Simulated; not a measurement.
Base system: As in the A7 type structure (space group R-3m, No. 166; a = 3.7611 Å, c = 10.7335 Å (hexagonal axes); layered).

One thing is altered: the layers are restacked (two layers a cell, second turned by 180° and shifted by a/√3 the other way, start P6_3/mmc; a/√3 is a third of the long diagonal of a hexagonal layer's cell, and shifts in brackets are in units of the in-plane vectors) and relaxed. This stacking is hypothetical, and its layers move far apart on relaxing: c of the two-layer cell grows from 7.16 Å to 10.89 Å, and a shrinks to 3.56 Å. The gaps below belong to these widely spaced layers.

Levels (PAW): r2SCAN+rVV10 (500 eV, spin-orbit coupling left out); HSE06+SOC (420 eV, noncollinear with spin-orbit coupling).

The geometry is relaxed with r2SCAN+rVV10.

r2SCAN+rVV10 band gap: 0.99 eV

With HSE06+SOC at the same geometry, the band gap rises by 0.355 eV (0.99 eV → 1.34 eV); the valence-band top at Γ (three highest Kramers pairs, from the VBM) comes out as 0.00, -0.29, -0.33 eV.

Single points use the geometry relaxed with r2SCAN+rVV10. The hybrid gap comes from the SCF mesh plus the semilocal run's edge points and a few special points and is an upper bound. Differences between runs with and without spin-orbit coupling are approximate. Stability against distortions was not tested.
